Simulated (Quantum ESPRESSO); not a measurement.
Worked example: self-consistent single point of N2 (Pa-3, 8 atoms in the cell) in Quantum ESPRESSO.

Computed with revPBE, PseudoDojo standard norm-conserving (PBE) pseudopotentials (plane waves; Quantum ESPRESSO).

The change in words: lattice scaled by 1.03 at fixed fractional coordinates, so the bonds within the N2 molecules stretch by the same factor. Reference geometry:
```xyz
8
Lattice="5.4821 0.0000 0.0000 0.0000 5.4821 0.0000 0.0000 0.0000 5.4821" Properties=species:S:1:pos:R:3 pbc="T T T"
N      0.3147     0.3147     0.3147
N      5.1674     5.1674     5.1674
N      2.4264     5.1674     3.0557
N      3.0557     0.3147     2.4264
N      3.0557     2.4264     5.1674
N      2.4264     3.0557     0.3147
N      5.1674     3.0557     2.4264
N      0.3147     2.4264     3.0557
```

Reference input (self-consistent single point, DFT, revPBE, plane waves, PseudoDojo standard norm-conserving (PBE) pseudopotentials): ecutwfc = 85 Ry; occupations = fixed; input_dft = revpbe; potentials = {N: N.upf}; K_POINTS = automatic 5 5 5 1 1 1; nbnd = 22; conv_thr = 1e-10 Ry; mixing_beta = 0.7. This run's input differs from it in these lines:

```diff
@@ -36,5 +36,5 @@
 CELL_PARAMETERS {angstrom}
-   5.4821170000     0.0000000000     0.0000000000
-   0.0000000000     5.4821170000     0.0000000000
-   0.0000000000     0.0000000000     5.4821170000
+   5.6465810000     0.0000000000     0.0000000000
+   0.0000000000     5.6465810000     0.0000000000
+   0.0000000000     0.0000000000     5.6465810000
```

Output (repeated stretches shortened):

```
     Self-consistent Calculation

     iteration #  1     ecut=    85.00 Ry     beta= 0.70

---- Real-time Memory Report at c_bands before calling an iterative solver
           172 MiB given to the printing process from OS
           136 MiB allocation reported by mallinfo(arena+hblkhd)
------------------

     total energy              =    -166.09689967 Ry
     estimated scf accuracy    <       0.48689075 Ry

     iteration #  2     ecut=    85.00 Ry     beta= 0.70

---- Real-time Memory Report at c_bands before calling an iterative solver
           207 MiB given to the printing process from OS
   [... lines left out ...]

---- Real-time Memory Report at c_bands before calling an iterative solver
           231 MiB given to the printing process from OS
           203 MiB allocation reported by mallinfo(arena+hblkhd)
------------------

     total energy              =    -166.16370649 Ry
     estimated scf accuracy    <          3.0E-10 Ry

     iteration #  9     ecut=    85.00 Ry     beta= 0.70

---- Real-time Memory Report at c_bands before calling an iterative solver
           234 MiB given to the printing process from OS
           207 MiB allocation reported by mallinfo(arena+hblkhd)
------------------
     End of self-consistent calculation

     highest occupied, lowest unoccupied level (ev):    -5.4885    1.7960

!    total energy              =    -166.16370649 Ry
     estimated scf accuracy    <          1.3E-11 Ry

     convergence has been achieved in   9 iterations

     Forces acting on atoms (cartesian axes, Ry/au):

     atom    1 type  1   force =    -0.06096019   -0.06096019   -0.06096019
     atom    2 type  1   force =     0.06096019    0.06096019    0.06096019
     atom    3 type  1   force =     0.06096019    0.06096019   -0.06096019
     atom    4 type  1   force =    -0.06096019   -0.06096019    0.06096019
     atom    5 type  1   force =    -0.06096019    0.06096019    0.06096019
     atom    6 type  1   force =     0.06096019   -0.06096019   -0.06096019
   [... lines left out ...]

     Total force =     0.298643     Total SCF correction =     0.000000

          total   stress  (Ry/bohr**3)                   (kbar)     P=      -23.08
  -0.00015687   0.00000000   0.00000000          -23.08        0.00        0.00
   0.00000000  -0.00015687   0.00000000            0.00      -23.08        0.00
   0.00000000   0.00000000  -0.00015687            0.00        0.00      -23.08

   JOB DONE.
```

The run converged in 9 iterations. Against the reference run the free energy goes down by 9.0 meV/atom, the pressure goes from 4.27 to -2.31 GPa, the largest force goes from 1.699 to 2.715 eV/Å in size and reverses direction (from pushing the two atoms of a molecule apart to pulling them together), and the gap on the mesh goes from 7.553 to 7.284 eV.

The starting cell comes from a database of computed structures (which also holds hypothetical and non-ambient phases and stackings), without a prior relaxation at this level. Its lattice was rescaled by a random factor within 2.5 % of one. For this run, on top of that: lattice scaled by 1.03. Forces in this geometry exceed 1 eV/Å. The shifted mesh does not hold Γ, so a gap read on it misses any band edge there.

Cost on one core of a shared machine: roughly 50 s.
